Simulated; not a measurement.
**Cl_Si in silicon**

Level of theory: PBE, PAW (plane waves to 420 eV). A 2×2×2 supercell of 64 sites was used; the energies come from a 2×2×2 shifted sampling of its zone. Site at the start: the Si site. Charged cells carry a point-charge image correction with potential alignment at far atoms. Dielectric constants: PBE linear response of the host. Host gap at this level: 0.61 eV. A cell of this size leaves errors of a few tenths of an eV. The semilocal functional narrows the gap, so deep levels can fall outside it. Spin–orbit coupling is left out. Each state is the lowest found from its start.

Formation energies E_f are given with the Fermi level at the valence-band maximum. Chemical conditions: impurity bounded by its compound with the host (Δμ(Si) = 0.00 eV, Δμ(Cl) = -1.63 eV, bounded by SiCl4 (P2_1/c); only phases computed here count, gases as isolated molecules at 0 K). Reference phases: Cl: Cl2 molecule in a box, Si: silicon.

```csv
charge,moment (μB),point group,largest move off a lattice site (Å),image correction with alignment (eV),"E_f, impurity bounded by its compound with the host (eV)"
+3†,not spin-polarised,–,0.37,1.07,–
+2†,1.0,–,0.34,0.48,–
+1,not spin-polarised,C3v,0.32,0.12,3.53
0*,1.0,–,0.43,–,–
−1*,not spin-polarised,–,0.56,–,–
```

* At this level the carrier isn't localised at the defect: at charge 0 electrons occupy the conduction band; at charge −1 electrons occupy the conduction band. Such a state is shallow or no state of the defect, and this cell gives it no level.

† Not settled in this cell, so no level is given: charge +3: a level filled in part, level within 0.1 eV of a band edge or past it; charge +2: a level filled in part, level within 0.1 eV of a band edge or past it.

Point groups are those of the whole cell at tolerances of 0.03 and 0.1 Å ("near" where only the looser one holds); none is given for unsettled states.

All states together cost very roughly 90 core-minutes.
